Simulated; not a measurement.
Defect migration in hcp Ru: Si-vacancy pair (Si on one host Ru site, one Ru site vacant), neutral cell. The step: Si and the vacancy change places (Si-vacancy distance between ideal sites 2.66 Å throughout); the atom moves 2.57 Å along (-0.66, -0.33, 0.48) of the unit cell; the moving atom starts with neighbours 2 Ru at 2.61, 4 Ru at 2.69, Ru at 2.70, 2 Ru at 2.74, 2 Ru at 2.77 Å and ends with 2 Ru at 2.61, 4 Ru at 2.69, Ru at 2.70, 2 Ru at 2.74, 2 Ru at 2.77 Å. DFT values are from the program (plane-wave PAW, 420 eV unless said) in a cell of 36 host sites, spin-restricted, static, with no finite-size correction. Forms of the defect that were not tried may lie lower. For the PBE band: the saddle point's order was not checked, and it lies on a symmetry element of the cell, where a band can be held.

| Level | Forward barrier (eV) | Cost of the band or of the saddle's single point |
|---|---|---|
| CHGNet universal potential (has no charge state), its own band | 0.66 | - |
| PBE, a 2×2×2 k-point mesh shifted by half a step along c, band relaxed | 0.49 | very roughly 17 core-minutes |
| PBE, a 4×4×4 k-point mesh shifted by half a step along c, same geometries | 0.54 | very roughly 7 core-minutes |
| r2SCAN at 500 eV, a 2×2×2 k-point mesh shifted by half a step along c, same geometries | (withheld) | around 2.2 core-minutes (rough) |

Some entries are withheld; supply them.


- r2SCAN at 500 eV, a 2×2×2 k-point mesh shifted by half a step along c, same geometries, Forward barrier (eV): 0.46

The program is a code for electronic structure.
